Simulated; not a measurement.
**(SiC)n/(ZnO)m (110) superlattices, zinc blende type**

Atoms and period relaxed at a fixed in-plane lattice; gaps on the mesh and listed points. Materials are held in the type named, stable or not.

All values below come from PBE (plane waves to 420 eV, PAW). No spin–orbit coupling; PBE gaps are too small against experiment.

```tsv
n/m	in-plane lattice	period (Å)	PBE gap (eV)
(1) 1/7	SiC	13.46	0.24
(2) 2/2	SiC	6.39	2.28
(3) 7/7	SiC	22.75	0.25
(4) 9/11	SiC	___	0.00
(5) 11/5	SiC	25.51	0.65
(6) 7/7	ZnO	22.07	0.49
```

**Question.** Complete the blanks.

**Answer.** 
- (4) 9/11, period (Å): 32.72
